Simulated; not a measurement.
How the bulk modulus of Si (Ia-3, No. 206, 8 atoms in the cell; start COD 9011056; another form than the element's usual one) moves with the method

No measured value is used here.

| level (code) | value (GPa) | cell (Å³/atom) |
|---|---|---|
| LDA | 92.9 | 17.71 |
| PBEsol | [?] | 17.98 |
| r²SCAN | 91.8 | 18.36 |

### Question
Complete the blanks.

### Answer

- PBEsol, value (GPa): 90.4

LDA, PBEsol, r²SCAN: the bulk modulus is −V dP/dV from two relaxed cells at ±2 % in volume. LDA, PBEsol, r²SCAN: the relaxation could not lower the start's symmetry, so the cell can be a saddle point above a distorted one. Each level is taken at its own relaxed cell. Cutoffs differ between the levels. The program's density-functional and Hartree–Fock values are scalar-relativistic unless marked +SOC, with PAW data made under PBE.
